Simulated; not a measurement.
Results of PBEsol (plane waves, PAW) for MgSe (P6₃mc, No. 186, 4 atoms in the cell; start mp-1018040; a measured phase of this formula has another space group).

Settings: plane-wave cutoff 520 eV, 12×12×6 k mesh (along the axes of the cell as run), Fermi–Dirac smearing 0.01 eV, scalar-relativistic PAW data made under PBE.

Cell (relaxed at this level):

```cif
data_Mg2Se2
_chemical_formula_sum 'Mg2 Se2'
_space_group_name_H-M_alt 'P63mc'
_space_group_IT_number 186
_space_group_name_Hall 'P 6c -2c'
_cell_length_a 4.21943
_cell_length_b 4.21943
_cell_length_c 6.78487
_cell_angle_alpha 90.000
_cell_angle_beta 90.000
_cell_angle_gamma 120.000
loop_
_atom_site_label
_atom_site_type_symbol
_atom_site_symmetry_multiplicity
_atom_site_Wyckoff_symbol
_atom_site_fract_x
_atom_site_fract_y
_atom_site_fract_z
_atom_site_occupancy
Mg1 Mg 2 b 0.66667 0.33333 0.49766 1
Se1 Se 2 b 0.33333 0.66667 0.37734 1
```

Task: What does this level give for the band gap and bulk modulus?

Result: 
band gap: 2.52 eV (on the SCF k mesh)
bulk modulus: 47.6 GPa

Note: the relaxation could not lower the start's symmetry, so the cell can be a saddle point above a distorted one; the bulk modulus is −V dP/dV from two relaxed cells at ±2 % in volume.

Spin–orbit coupling is not included.

Computed values are for the static lattice.

Cost on a shared machine: about 70 core-seconds (a rough figure).

A start named mp-… is a Materials Project structure, which need not be a measured phase.
